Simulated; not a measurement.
Zinc-blende LiBr (model structure): band gap by level of theory

No measured value is used here.

```json
[
 {"level (code)": "LDA", "value (eV)": "4.85", "cell (Å³/atom)": "22.94"},
 {"level (code)": "PBE", "value (eV)": "4.93", "cell (Å³/atom)": "25.62"},
 {"level (code)": "PBEsol", "value (eV)": "4.86", "cell (Å³/atom)": "24.48"},
 {"level (code)": "PBE-D4", "value (eV)": "5.05", "cell (Å³/atom)": "24.50"},
 {"level (code)": "HSE06", "value (eV)": "6.16", "cell (Å³/atom)": "25.13"}
]
```

Computed values are for a static lattice. Spin–orbit coupling is included only where a level's name says +SOC; with heavier elements it mostly lowers gaps and can invert bands.  LDA, PBE, PBEsol, PBE-D4, HSE06: the gap is read on the k mesh or supercell of the run alone and can be too large. Each level is taken at its own relaxed cell. K meshes differ between the levels. The program's density-functional and Hartree–Fock values are scalar-relativistic unless marked +SOC, with PAW data made under PBE.

A model structure was made by putting elements into a prototype or built by hand; it is no filed structure, need not be a known phase, and can be a saddle point held by its symmetry.

The program is a first-principles code.
